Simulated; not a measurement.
## Effect of x(Si) = 0.25, 8 atoms, R-3m on Sn

Take Sn in the diamond structure (space group Fd-3m, No. 227; a = 6.656 Å) as the base.

The other end (x = 1) is Si in the diamond structure (space group Fd-3m, No. 227): 20.46 Å³/atom, gap 0.61 eV.

Modification: Si replaces 25.0 % of the Sn, ordered in a cell of 8 atoms (starting symmetry R-3m) and fully relaxed. The Si atoms sit together in double layers between Sn layers, which stretches their Si–Si bonds to 2.66 Å (2.37 Å in pure Si) and raises the mixing energy.

All numbers come from DFT with PBE, PAW potentials and a 420 eV plane-wave cutoff, spin-orbit coupling left out, earlier PAW set. k-mesh 12×12×12 (Γ-centred; 10×10×10 for pure Si); smearing 0.05 eV (Fermi–Dirac).

The volume per atom drops by 4.46 Å³ (36.86 Å³ → 32.40 Å³) and the shortest interatomic distance falls by 0.250 Å (2.882 Å → 2.632 Å). The band gap remains zero and the mixing energy comes out as +0.17 eV/atom (to 0.01 eV only: unlike meshes or grids). The deviation of the volume from the linear (Vegard-type) interpolation is -1.1 %.

Each cell is one ordered arrangement of few atoms, which overstates ordering effects compared with a random alloy. Stability against distortions was not tested. The final runs are not spin-polarised.
